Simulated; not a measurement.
Start of a relaxation of (MgSe)7/(CdSe)7 rock salt (110) superlattice on CdSe (CdSe held in this type, which need not be the stable form):

```
CELL_PARAMETERS angstrom
      4.05606     0.00000     0.00000
      0.00000     5.73904     0.00000
      0.00000     0.00000    27.38508
ATOMIC_POSITIONS crystal
  Mg 0.00000 0.00000 0.00000
  Se 0.00000 0.50000 0.00000
  Mg 0.50000 0.50000 0.06880
  Se 0.50000 0.00000 0.06880
  Mg 0.00000 0.00000 0.13760
  Se 0.00000 0.50000 0.13760
  Mg 0.50000 0.50000 0.20640
  Se 0.50000 0.00000 0.20640
  Mg 0.00000 0.00000 0.27520
  Se 0.00000 0.50000 0.27520
  Mg 0.50000 0.50000 0.34401
  Se 0.50000 0.00000 0.34401
  Mg 0.00000 0.00000 0.41281
  Se 0.00000 0.50000 0.41281
  Cd 0.50000 0.50000 0.48424
  Se 0.50000 0.00000 0.48424
  Cd 0.00000 0.00000 0.55829
  Se 0.00000 0.50000 0.55829
  Cd 0.50000 0.50000 0.63235
  Se 0.50000 0.00000 0.63235
  Cd 0.00000 0.00000 0.70640
  Se 0.00000 0.50000 0.70640
  Cd 0.50000 0.50000 0.78046
  Se 0.50000 0.00000 0.78046
  Cd 0.00000 0.00000 0.85452
  Se 0.00000 0.50000 0.85452
  Cd 0.50000 0.50000 0.92857
  Se 0.50000 0.00000 0.92857
```

Computed with PBE (plane waves to 420 eV, PAW). Spin–orbit coupling is left out. Its k-point mesh 8×6×1, Fermi–Dirac width 0.01 eV.

Held fixed: cell quantities a, b, angles; free forces relaxed under 0.02 eV/Å.

Task: What does it relax into, and how much energy is released?

Result: The energy falls by 0.030 eV, and the end has space group Pmmm, which the start had and the run cannot lower.

```
CELL_PARAMETERS angstrom
      4.05606     0.00000     0.00000
      0.00000     5.73904     0.00000
      0.00000     0.00000    27.56756
ATOMIC_POSITIONS crystal
  Mg 0.00000 0.00000 0.99841
  Se 0.00000 0.50000 0.99985
  Mg 0.50000 0.50000 0.06815
  Se 0.50000 0.00000 0.06773
  Mg 0.00000 0.00000 0.13702
  Se 0.00000 0.50000 0.13725
  Mg 0.50000 0.50000 0.20640
  Se 0.50000 0.00000 0.20640
  Mg 0.00000 0.00000 0.27579
  Se 0.00000 0.50000 0.27555
  Mg 0.50000 0.50000 0.34466
  Se 0.50000 0.00000 0.34508
  Mg 0.00000 0.00000 0.41440
  Se 0.00000 0.50000 0.41296
  Cd 0.50000 0.50000 0.48622
  Se 0.50000 0.00000 0.48431
  Cd 0.00000 0.00000 0.55885
  Se 0.00000 0.50000 0.55947
  Cd 0.50000 0.50000 0.63296
  Se 0.50000 0.00000 0.63260
  Cd 0.00000 0.00000 0.70640
  Se 0.00000 0.50000 0.70640
  Cd 0.50000 0.50000 0.77984
  Se 0.50000 0.00000 0.78021
  Cd 0.00000 0.00000 0.85395
  Se 0.00000 0.50000 0.85334
  Cd 0.50000 0.50000 0.92659
  Se 0.50000 0.00000 0.92850
```
